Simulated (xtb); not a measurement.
xtb 6.7.1, GFN2-xTB: Zr(OH)(NMe2)3(OH2) (C[N](C)[Zr]([OH])(<-[OH2])([N](C)C)[N](C)C), 33 atoms. The geometry is a generated start, not checked to be a minimum at this level.

```
Property                                                                                                        Value
------------------------  -------------------------------------------------------------------------------------------
method                                                                                                       GFN2-xTB
--acc                                                                                                     1 (default)
--etemp (K)                                                                                             300 (default)
detailed input (--input)  none: ANC optimiser, Lindh (1995) Hessian, microcycle=20, maxdispl=1.0, hlow=0.01 (default)
basis functions                                                                                                    75
valence electrons                                                                                                  76
```

Charge 0 and multiplicity 1 are set for this test and not shown to be the ground state.

The structure is relaxed from this start with --opt LEVEL for the levels crude, sloppy, loose, lax, normal, tight, vtight, extreme, once each. Up to the end of the extreme run atoms move by at most 0.39 Å along an axis.

**Question.** Which level is enough to come within 1 meV of the tightest end point?

**Answer.** normal: 14 cycles against 35, ending 0.71 meV above.

| level | cycles | energy above the extreme run (meV) | gradient norm (eV/Å) |
|---|---|---|---|
| crude | 1 | 8.3 | 0.19 |
| sloppy | 1 | 8.3 | 0.19 |
| loose | 1 | 8.3 | 0.19 |
| lax | 6 | 3.4 | 0.054 |
| normal | 14 | 0.71 | 0.037 |
| tight | 22 | 0.16 | 0.0070 |
| vtight | 33 | under 0.01 | 0.0018 |
| extreme | 35 | — | 0.0017 |
